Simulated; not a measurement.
# Input and output of a self-consistent single point for InN (P6_3mc, 8 atoms in the cell) (unnamed code)

Method: PBE, PAW files (plane waves; the unnamed code).

This input was run:

Unnamed-code input:
```yaml
crystal:
  lattice:
    - [3.539543, 0.000000, 0.000000]
    - [-1.769771, 3.065334, 0.000000]
    - [0.000000, 0.000000, 11.587555]
  atoms:
    - { symbol: In, position_ang: [0.000000, 0.000000, 0.000000] }
    - { symbol: In, position_ang: [0.000000, 0.000000, 5.793778] }
    - { symbol: In, position_ang: [1.769773, 1.021777, 8.692752] }
    - { symbol: In, position_ang: [-0.000001, 2.043557, 2.898975] }
    - { symbol: N, position_ang: [0.000000, 0.000000, 9.410949] }
    - { symbol: N, position_ang: [0.000000, 0.000000, 3.617171] }
    - { symbol: N, position_ang: [1.769773, 1.021777, 6.527154] }
    - { symbol: N, position_ang: [-0.000001, 2.043557, 0.733376] }
basis:
  ecutwfc: 420.0
kpoints:
  mp_grid: { grid: [6, 6, 2] }
hamiltonian:
  xc: pbe
  pseudopotentials: { paw: { folder: ./paw }, kind: paw }
scf:
  occupations: { method: fermi_dirac, width: 0.05 }
output:
  forces: true
  eigenvalues: true
  stress: true
```

Output, abridged:

```
WARN the atoms were moved onto the symmetric positions of the space group found under crystal.symmetry.tolerance 1.0e-5 (fractional …
WARN dft: RAYON_NUM_THREADS=1 ignored (pool sized by the plan → 1); use --threads N
Pseudopotentials: kind: paw
Pseudopotential: In, paw, valence charge 13
Pseudopotential: N, paw, valence charge 5
Crystal: 8 atoms, lattice volume = 125.724 Å³
Basis set: ecut = 420 eV, 2433 PW (Γ), exchange–correlation on 48×48×160 points (8 copies of the dense FFT grid, shifted against one another)
Bands: 44, of which v1, the nominal top of the filled ones, is band 36 counted from 1 (35 counted from 0)
Symmetry: 12 space group operations
Space group: P63mc (ITA 186), of the structure as read, at distance tolerance 5.0e-5 Å
k-points: 14 of 72
Initial density: superposition of atomic densities (chi_scale 0.1, normalization cell, long waves kept (reshape's long-wave potential 0.00 eV rms))
Initial wavefunctions: pseudopotential atomic-orbital guess
Eigensolver: davidson
Functional: x = pbe(κ = 0.804, μ = 0.2195149727645171), c = pbe(β = 0.06672455060314922)
SCF iter   1: F=—  HF=-23928.831084 eV  |F-HF|=—  |Δ(HF+E_count)|=         —  Δρ=7.21e-2  dr2=8.83e0  ethr=3.10e-3  ⟨swp⟩=6.7  Hψ=2293  notcnv=0
all-band conjugate gradients solve this SCF's bands
preconditioner: auto → Resta (q_TF=auto, 2.486 Å⁻¹)
SCF iter   2: F=—  HF=-23927.105476 eV  |F-HF|=—  |Δ(HF+E_count)|=    1.73e0  Δρ=3.41e-2  dr2=1.93e0  ethr=3.10e-3  ⟨swp⟩=2.0  Hψ=920  notcnv=0  defer=45
SCF iter   3: F=—  HF=-23926.673781 eV  |F-HF|=—  |Δ(HF+E_count)|=   4.32e-1  Δρ=6.59e-3  dr2=5.62e-2  ethr=2.68e-3  ⟨swp⟩=2.0  Hψ=797  notcnv=0  defer=45
SCF iter   4: F=—  HF=-23926.678934 eV  |F-HF|=—  |Δ(HF+E_count)|=   5.15e-3  Δρ=1.25e-3  dr2=1.99e-3  ethr=7.80e-5  ⟨swp⟩=2.6  Hψ=1092  notcnv=0  defer=46
SCF iter   5: F=—  HF=-23926.681347 eV  |F-HF|=—  |Δ(HF+E_count)|=   2.41e-3  Δρ=2.70e-4  dr2=1.09e-4  ethr=2.76e-6  ⟨swp⟩=2.5  Hψ=1019  notcnv=0  defer=46
SCF iter   6: F=—  HF=-23926.681388 eV  |F-HF|=—  |Δ(HF+E_count)|=   4.07e-5  Δρ=8.80e-5  dr2=7.95e-6  ethr=1.51e-7  ⟨swp⟩=2.0  Hψ=1048  notcnv=0  defer=46
SCF iter   7: F=—  HF=-23926.681449 eV  |F-HF|=—  |Δ(HF+E_count)|=   6.08e-5  Δρ=1.68e-5  dr2=4.37e-7  ethr=1.10e-8  ⟨swp⟩=2.4  Hψ=1062  notcnv=0  defer=46
SCF iter   8: F=-23926.681449 eV  HF=-23926.681449 eV  |F-HF|=2.82e-8  |Δ(HF+E_count)|=   6.18e-7  Δρ=4.42e-6  dr2=3.10e-8  ethr=1.39e-10  ⟨swp⟩=10.9  Hψ=2784  notcnv=0
SCF 1 converged in 8 iterations: F = -23926.681449 eV  dr2 = 3.10e-8
SCF converged after 8 iterations
Free energy (F): -23926.681449 eV
Harris-Foulkes:  -23926.681449 eV  (|F-HF|=2.82e-8)
Internal energy: -23926.677688 eV  (E = F + TS)
E sigma→0 (E₀):  -23926.679569 eV
Entropy (-TS):   -0.003761 eV (-0.470 meV/atom)
Fermi energy:    9.425275 eV
--- Per-component energies (eV) ---
  E_band       = -17.161352
  E_kinetic    = 1385.694672
  E_local      = -4787.140017  (includes V_loc(G=0)·N_el)
  E_nonlocal   = 1454.638279
  E_hartree    = 1892.257075
  E_xc         = -803.901708
  E_vxc        = -652.346657  (∫ρ·V_xc dr)
  E_paw        = -17358.541260  (= ΣΔE_a)
  E_vpaw       = -1202.527500  (= ΣTr[D̂ρ^β])
  E_aug_tail   = 0.003727  (compensation charges beyond the density's cutoff)
  E_ewald      = -5709.688456
  E_smearing   = -0.003761  (= −TS)
  E_closure    = -0.000000  (closes the sum)
  Σ components = -23926.681449   (vs F -23926.681449, Δ=0.00e0)
--- Forces (eV/Å), atoms counted from 1 ---
  atom   1  In    -0.00000000    -0.00000000     0.06962698
  atom   2  In     0.00000000     0.00000000     0.06962698
  atom   3  In    -0.00000000    -0.00000000    -0.01213251
  atom   4  In     0.00000000     0.00000000    -0.01213251
  atom   5  N      0.00000000     0.00000000     0.06069656
  atom   6  N     -0.00000000    -0.00000000     0.06069656
  atom   7  N      0.00000000    -0.00000000    -0.11820200
  atom   8  N      0.00000000     0.00000000    -0.11820200
  max |Σ_I F_I| component: 2.19e-5 eV/Å
--- Stress (GPa, compression-positive) ---
        3.267128      -0.000000       0.000000
       -0.000000       3.267128      -0.000000
        0.000000      -0.000000       2.422710
  P = ⅓ Tr σ = 2.9857 GPa (29.857 kbar)
  The stress holds the Pulay correction. Without it, at fixed plane waves, as pw.x and ABINIT print it: P = 2.8058 GPa
--- Band table (eV; the first three rows and the last of 14) ---
  k-point 0: bands = ["-5.3589", "-5.2388", "-5.1998", "-5.1164", "-4.0059", "-3.9932", "-3.9932", "-3.9652", "-3.9652", "-3.9251", "-3.9251", "-3.9123", "-3.9123", "-3.6750", "-3.6750", "-3.6563", "-3.6563", "-3.6112", "-3.6112", "-3.5741", [...]
  k-point 1: bands = ["-5.3175", "-5.3175", "-5.1377", "-5.1377", "-3.9798", "-3.9798", "-3.9798", "-3.9798", "-3.9189", "-3.9189", "-3.9189", "-3.9189", "-3.8076", "-3.8076", "-3.6665", "-3.6665", "-3.6665", "-3.6665", "-3.5911", "-3.5911", [...]
  k-point 2: bands = ["-5.3588", "-5.2597", "-5.2256", "-5.1581", "-3.9701", "-3.9509", "-3.9278", "-3.9079", "-3.8957", "-3.8774", "-3.8682", "-3.8447", "-3.7300", "-3.7113", "-3.6852", "-3.6691", "-3.6581", "-3.6447", "-3.6131", "-3.6063", [...]
  k-point 13: bands = ["-5.3712", "-5.3712", "-5.3362", "-5.3362", "-3.9205", "-3.9205", "-3.7961", "-3.7961", "-3.7928", "-3.7928", "-3.7537", "-3.7537", "-3.6876", "-3.6876", "-3.6512", "-3.6512", "-3.6495", "-3.6495", "-3.5989", "-3.5989", [...]
```

The run converged in 8 iterations.

The starting cell was generated: these elements placed on a structure prototype, without a prior relaxation; it need not be a known phase or ordering of this composition. Its lattice was rescaled by a random factor within 2.5 % of one. The unnamed code's pressure includes its estimate of the finite-basis (Pulay) stress. The run gives no clean gap (levels at the Fermi energy touch, overlap or are partly filled at this smearing), which alone does not show that the compound is a metal.
